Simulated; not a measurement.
System: antifluorite K₂O. Method: r²SCAN (plane waves, PAW).

Run with plane-wave cutoff 560 eV, 10×10×10 k mesh, Fermi–Dirac smearing 0.01 eV, scalar-relativistic PAW data made under PBE.

Computed at the level's own relaxed cell.

```
K2O
1.0
    0.00000     3.18203     3.18203
    3.18203     0.00000     3.18203
    3.18203     3.18203     0.00000
K O
2 1
Direct
  0.25000   0.25000   0.25000
  0.75000   0.75000   0.75000
  0.00000   0.00000   0.00000
```

Problem. List the 11 lowest band energies at Γ above −25 eV (eV, relative to the valence band maximum), grouping those that round alike.

Solution. At Γ: -15.34, -13.76 (×3), -13.05 (×3), -0.51 (×3), 2.25.
